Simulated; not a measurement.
# Cr2As (space group P4/nmm, No. 129; ferrimagnetic)

```cif
data_As2Cr4
_chemical_formula_sum 'Cr4 As2'
_space_group_name_H-M_alt 'P4/nmm :1'
_space_group_IT_number 129
_space_group_name_Hall 'P 4ab 2ab -1ab'
_cell_length_a 3.49949
_cell_length_b 3.49949
_cell_length_c 6.22099
_cell_angle_alpha 90.000
_cell_angle_beta 90.000
_cell_angle_gamma 90.000
loop_
_space_group_symop_operation_xyz
  'x, y, z'
  '-y+1/2, x+1/2, z'
  '-x, -y, z'
  'y+1/2, -x+1/2, z'
  'x+1/2, -y+1/2, -z'
  '-y, -x, -z'
  '-x+1/2, y+1/2, -z'
  'y, x, -z'
  '-x+1/2, -y+1/2, -z'
  'y, -x, -z'
  'x+1/2, y+1/2, -z'
  '-y, x, -z'
  '-x, y, z'
  'y+1/2, x+1/2, z'
  'x, -y, z'
  '-y+1/2, -x+1/2, z'
loop_
_atom_site_label
_atom_site_type_symbol
_atom_site_symmetry_multiplicity
_atom_site_Wyckoff_symbol
_atom_site_fract_x
_atom_site_fract_y
_atom_site_fract_z
_atom_site_occupancy
Cr1 Cr 2 c 0.50000 0.00000 0.33138 1
Cr2 Cr 2 a 0.00000 0.00000 0.00000 1
As1 As 2 c 0.00000 0.50000 0.28244 1
```

Calculations: PBEsol (PAW, no spin-orbit coupling). Settings: 13×13×8 k-points, 0.05 eV Fermi–Dirac smearing.

The volume per atom is 12.70 Å³ and the density is 7.80 g/cm³. The band gap is zero and the magnetic state comes out as ferrimagnetic. The total energy is -3837.209 eV/atom (σ→0; compares only within this code and set-up).

The magnetic state is the one reached from the starting moments; the real material's order can differ, and small cells can't hold many antiferromagnetic ones. Stability against distortions was not tested. Seeded moments were not kept for the base.
